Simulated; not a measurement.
Cost and result by functional for the adsorption energy of Cl on the 1x1 (0001) surface of TiB2 (cut with top plane 2 B), one in a 2x2 cell, started directly on top of a B atom, in the program (plane waves, PAW). Single points on the PBE structure, on one kind of machine; costs are rough ratios of the slab run's core time (references not counted) to the cheapest single point. r2SCAN's cost holds its higher cutoff (500 against 420 eV). The yardstick is r2SCAN, the highest level run here, not a measurement.

Set-up: 45 atoms, 9.5 Å thick at the start under the adsorbate (thin: gaps and levels are the slab's own); mesh 5x5x1; 0.1 eV smearing; dipole correction on; 20 atoms held, the rest relaxed; start symmetry kept, larger cells not searched; no spin, no spin-orbit, no U, no dispersion correction. At the end it is still on top of that B atom, bonded to it alone (1.86 Å). In PBE it is, or lies within 0.03 eV of, the lowest of the starts that converged. These notes are the PBE run's. Adsorption energies are against ½ Cl2(g). A negative adsorption energy means that the adsorbate is more stable on the surface than in its reference.

```
functional                     relative cost  adsorption energy (eV)  less r2SCAN (eV)
-----------------------------  -------------  ----------------------  ----------------
RPBE                                       1                   -1.33              0.32
r2SCAN                                     2                   -1.65              0.00
PBE (the relaxed run's value)              –                   -1.51              0.14
```

Of the other levels, PBE lies closest to r2SCAN (0.14 eV) and RPBE furthest (0.32 eV). Differences are of unrounded values. Closeness to the yardstick is no proof of accuracy.

The program is an electronic-structure code.
